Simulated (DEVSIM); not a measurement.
System: Pd/ZrO2/n-In0.53Ga0.47As capacitor, at 400 K.

Layer 1 from the left is ZrO2, thickness (nm) 2.80. Layer 2 from the left is In0.53Ga0.47As, thickness (nm) 2200, Nd (cm⁻³) 6.9e16.

Metal gate on the left, work function 5.2 eV. Fixed charge at the semiconductor interface 0 cm⁻² (in units of +e); no interface traps.

This is a model device: material constants are rounded textbook-type values typed into the input, and sizes, dopings and lifetimes were drawn at random. Values at 300 K; Nc and Nv go as T^1.5, mobilities as T to minus their exponent, the gap by Varshni's rule with the affinity fixed.

ZrO2: gap (eV) 5.7, affinity (eV) 2.6, permittivity 25. In0.53Ga0.47As: gap (eV) 0.74, affinity (eV) 4.51, permittivity 13.9, Nc (cm⁻³) 2.1e17, Nv (cm⁻³) 7.7e18, Varshni α (eV/K) 0.00035, Varshni β (K) 190.

Model (solved in DEVSIM): 1D Poisson equation in equilibrium, Boltzmann statistics, complete ionisation; no quantum confinement or tunnelling. Metal contacts follow the ideal Schottky-Mott rule: no Fermi-level pinning, no interface dipoles.

What does the simulation give for the flat-band voltage, the threshold voltage (band bending 2φF), the minimum of the low-frequency capacitance?

flat-band voltage 0.64 V; threshold voltage (band bending 2φF) 0.14 V; minimum of the low-frequency capacitance 0.145 μF/cm².
